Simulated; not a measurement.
Start from PtSe2 in the CdI2 type structure (space group P-3m1, No. 164; a = 3.739 Å, c = 4.630 Å; layered).

Structures relaxed with PBEsol-D3(BJ), without spin-orbit coupling.

Base:

Simulated powder pattern, Mo Kα, λ = 0.71073 Å (kinematic, ideal powder, no thermal factors, no anomalous dispersion; the 14 strongest lines at most, above 2 %, up to 2θ = 40°):

| 2θ (°) | I/Imax (%) | hkl |
|---|---|---|
| 8.80 | 30 | (001) |
| 12.60 | 17 | (100) |
| 15.39 | 100 | (011) |
| 21.76 | 49 | (102) |
| 21.91 | 40 | (110) |
| 23.66 | 16 | (111) |
| 26.89 | 22 | (201) |
| 29.56 | 12 | (103) |
| 31.07 | 18 | (022) |
| 34.75 | 11 | (113) |
| 34.95 | 20 | (121) |
| 37.10 | 5.7 | (023) |
| 38.35 | 18 | (212) |
| 38.44 | 7.3 | (300) |

After one change:

Simulated powder pattern, Mo Kα, λ = 0.71073 Å (kinematic, ideal powder, no thermal factors, no anomalous dispersion; the 14 strongest lines at most, above 2 %, up to 2θ = 40°):

```
2θ (°)  I/Imax (%)
------  ----------
9.23            25
12.74           18
15.76          100
22.16           40
22.54           46
24.05           14
27.31           22
27.93          4.5
30.81          8.8
31.82           17
35.45           20
35.94           12
38.89          7.3
39.12           17
```

**Question.** Which change produced these results?
A. pressure −1 GPa
B. pressure 7.5 GPa
C. pressure 10 GPa
D. pressure 0.7 GPa

**Answer.** B, pressure 7.5 GPa. Its volume per atom is 17.44 Å³ against 18.68 Å³, and its space group is P-3m1 (No. 164).

Load acts through the strain it causes; cell and atoms are relaxed under it. No phonon test of stability was made. No other phases were tried under pressure. The final runs are not spin-polarised.
